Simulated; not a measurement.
```yaml
crystal:
  lattice:
    - [4.04539, 0.00000, 0.00000]
    - [-2.02269, 3.50341, 0.00000]
    - [0.00000, 0.00000, 69.61396]
  atoms:
    - { symbol: Al, position: [0.00000, 0.00000, 0.00000] }
    - { symbol: As, position: [0.00000, 0.00000, 0.03574] }
    - { symbol: Al, position: [0.66667, 0.33333, 0.04762] }
    - { symbol: As, position: [0.66667, 0.33333, 0.08323] }
    - { symbol: Al, position: [0.33333, 0.66667, 0.09521] }
    - { symbol: As, position: [0.33333, 0.66667, 0.13094] }
    - { symbol: Al, position: [0.66667, 0.33333, 0.14291] }
    - { symbol: As, position: [0.66667, 0.33333, 0.17864] }
    - { symbol: Al, position: [0.33333, 0.66667, 0.19052] }
    - { symbol: As, position: [0.33333, 0.66667, 0.22613] }
    - { symbol: Al, position: [0.00000, 0.00000, 0.23812] }
    - { symbol: As, position: [0.00000, 0.00000, 0.27386] }
    - { symbol: Al, position: [0.33333, 0.66667, 0.28574] }
    - { symbol: As, position: [0.33333, 0.66667, 0.32135] }
    - { symbol: Al, position: [0.66667, 0.33333, 0.33333] }
    - { symbol: As, position: [0.66667, 0.33333, 0.36907] }
    - { symbol: Al, position: [0.33333, 0.66667, 0.38095] }
    - { symbol: As, position: [0.33333, 0.66667, 0.41656] }
    - { symbol: Al, position: [0.00000, 0.00000, 0.42854] }
    - { symbol: As, position: [0.00000, 0.00000, 0.46427] }
    - { symbol: Al, position: [0.33333, 0.66667, 0.47624] }
    - { symbol: As, position: [0.33333, 0.66667, 0.51197] }
    - { symbol: Al, position: [0.00000, 0.00000, 0.52385] }
    - { symbol: As, position: [0.00000, 0.00000, 0.55947] }
    - { symbol: Al, position: [0.66667, 0.33333, 0.57145] }
    - { symbol: As, position: [0.66667, 0.33333, 0.60719] }
    - { symbol: Al, position: [0.00000, 0.00000, 0.61907] }
    - { symbol: As, position: [0.00000, 0.00000, 0.65468] }
    - { symbol: Al, position: [0.33333, 0.66667, 0.66666] }
    - { symbol: As, position: [0.33333, 0.66667, 0.70241] }
    - { symbol: Al, position: [0.00000, 0.00000, 0.71428] }
    - { symbol: As, position: [0.00000, 0.00000, 0.74990] }
    - { symbol: Al, position: [0.66667, 0.33333, 0.76188] }
    - { symbol: As, position: [0.66667, 0.33333, 0.79761] }
    - { symbol: Al, position: [0.00000, 0.00000, 0.80958] }
    - { symbol: As, position: [0.00000, 0.00000, 0.84531] }
    - { symbol: Al, position: [0.66667, 0.33333, 0.85719] }
    - { symbol: As, position: [0.66667, 0.33333, 0.89280] }
    - { symbol: Al, position: [0.33333, 0.66667, 0.90479] }
    - { symbol: As, position: [0.33333, 0.66667, 0.94053] }
    - { symbol: Al, position: [0.66667, 0.33333, 0.95240] }
    - { symbol: As, position: [0.66667, 0.33333, 0.98801] }
```

Calculation: PBE (plane waves to 420 eV, PAW). Scalar-relativistic, without spin–orbit coupling; PBE gaps are too small against experiment. Its k-point mesh 9×9×1, Fermi–Dirac width 0.01 eV.

Problem. Which polytype is this, and how does it compare with the cubic form?

Solution. AlAs 21R (hchhchc), stacking ACBCBABCBABACABACACBC, hexagonality 57 %, space group R3m (a stacking that need not occur in nature); +2.9 meV/atom against 3C, layer spacing over a = 0.8194 (ideal 0.8165).
